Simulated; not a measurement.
A computed series for W2C: point defects

Start from a 12-atom supercell of W$_{2}$C (space group P-3m1, No. 164; a = 3.0347 Å, c = 4.6563 Å) at its relaxed geometry.

One neutral defect a cell, atoms relaxed at fixed cell.

Calculations: PBE-D3(BJ), no spin-orbit coupling.

| case | pressure | largest displacement of a host atom from its site in the perfect cell |
|---|---|---|
| perfect supercell | 0.0 GPa | – |
| Be on a C site, symmetric start | 4.8 GPa | 0.05 Å |
| H interstitial (started 2.09 Å from the nearest host atom), symmetric start | 2.9 GPa | 0.02 Å |
| C vacancy, symmetric start | -9.9 GPa | 0.06 Å |

In so small a cell the defect repeats every few ångströms: this is an ordered compound, not a dilute defect. The defect started on the symmetric site and kept its symmetry, so it may sit on a saddle. The final runs are not spin-polarised.
